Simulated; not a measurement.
Consider interstitial Li in tetragonal SrTiO3, charge state +1. The step: a concerted move, in which Li travels most; the atom moves 2.76 Å along (0.26, -0.24, 0.24) of the unit cell; the moving atom starts with neighbours 2 O at 1.90, 2 O at 1.91; Sr at 2.38, Sr at 2.40 Å and ends with O at 1.89, 3 O at 1.91; Sr at 2.31, Sr at 2.34 Å. DFT values are from the program (plane-wave PAW, 420 eV unless said) in a cell of 80 host sites, spin-restricted, static, with no finite-size correction. The charge state is imposed; whether it is stable for some Fermi level was not computed. Sites that were not tried may lie lower. For the PBE band: the saddle point's order was not checked.

| Level | Forward barrier (eV) | Cost of the band or of the saddle's single point |
|---|---|---|
| CHGNet universal potential (has no charge state), its own band | 0.57 | - |
| PBE, one k-point at (0.250, 0.250, 0.250), band relaxed | 0.52 | very roughly 110 core-minutes |
| PBE, a 2×2×2 k-point mesh shifted by half a step, same geometries | 0.53 | around 120 core-seconds (rough) |
| r2SCAN at 500 eV, one k-point at (0.250, 0.250, 0.250), same geometries | ? | roughly 70 core-seconds |

**Question.** What belongs in the gaps?

**Answer.** 
- r2SCAN at 500 eV, one k-point at (0.250, 0.250, 0.250), same geometries, Forward barrier (eV): 0.66

The program is an electronic-structure code.
